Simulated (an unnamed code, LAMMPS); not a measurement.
Si well of 12 atomic layers along [001] in random Si0.7Ge0.3, Ge share that oscillates in the well

Cell 16.67 × 16.67 × 49.68 Å, Si501Ge147, 648 atoms. Prepared with Tersoff's 1989 multicomponent potential (SiCGe.tersoff) run with LAMMPS: minimisation of the atomic positions. The cell was held fixed here and under DFT; it is under tension in both (pressure -3.0 GPa with Tersoff, -0.8 GPa with PBE).

That structure was relaxed on with PBE, support functions at accuracy medium on the grid of 370 eV in the unnamed code. Basis: localised support functions (accuracy medium) on a full density matrix. k-points: zone centre alone; occupations: Fermi-Dirac, 0.010 eV; spin polarisation not allowed. No spin-orbit coupling.

Question: What does DFT change in the classical structure at this fixed cell?

Answer: The energy falls by 0.3 meV an atom over 3 steps; atoms move by 0.011 Å root mean square, 0.03 Å at most.
```tsv
quantity	classical minimum	after DFT steps
4-fold atoms (%)	100.0	100.0
spread of bond angles (°)	0.9	1.1
```
